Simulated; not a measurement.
## What biaxial strain −2.08 %, plane normal [111], relaxed out of plane does to ZrC

Start from ZrC in the rock salt structure (space group Fm-3m, No. 225; a = 4.709 Å; relaxed with 0.1 eV smearing). Axes: x, y, z lie along the cube axes.

It is then changed as follows: biaxial strain −2.08 %, plane normal [111], relaxed out of plane (Cartesian); in-plane vectors clamped, the third vector and the atoms free.

Calculations: Kohn–Sham DFT with the PBE functional, run with PAW and 420 eV plane waves, no spin-orbit coupling. Settings: 21×21×21 k-points, 0.1 eV Fermi–Dirac smearing.

The volume per atom falls by 0.39 Å³ to 12.66 Å³ and the space group goes from Fm-3m (No. 225) to R-3m (No. 166). The energy increases by 18 meV/atom and the band gap remains zero. The out-of-plane strain amounts to +1.18 % and the ratio −ε⊥/ε∥ amounts to 0.57. The mean in-plane stress (compression positive) amounts to +10.7 GPa.

Final structure (turned so that z lies along the plane normal):

```yaml
crystal:
  lattice:
    - [3.26039, 0.00000, 0.00000]
    - [1.63019, 2.82358, 0.00000]
    - [1.63019, -0.94119, 2.75081]
  atoms:
    - { symbol: Zr, position: [0.00000, 0.00000, 0.00000] }
    - { symbol: C, position: [0.00000, 0.50000, 0.50000] }
```

Cost of the whole job for the changed cell (relaxation, final SCF and bands): about 110 core-seconds (a rough figure).

Stability against distortions was not tested. The final runs are not spin-polarised.
